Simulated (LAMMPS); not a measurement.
System: a symmetric tilt boundary about [001] in Au (fcc), boundary plane (210) of one grain on (2-10) of the other.

Model: classical force field (static), pair style meam, file library.meam (library.meam-Au); code LAMMPS.

| Property | Result |
|---|---|
| boundary energy (lowest found) | 0.571 J/m² |
| excess volume | 0.31 Å |
| Σ | 5 |
| rotation about the axis | 53.13 ° |
| disorientation (full cubic symmetry) | 36.87 ° |
| largest excess energy of an atom | 0.13 eV |
| lattice constant at 0 K | 4.070 Å |
| cost | roughly 70 core-seconds |

Potential: file library.meam of the LAMMPS distribution; its header cites Baskes, Phys Rev B, 46, 2727-2742 (1992).

Caution: the potential MEAM library.meam-Au is a first-neighbour MEAM set with a 4 Å cutoff, used here without a parameter file and away from the static properties it was fitted to.
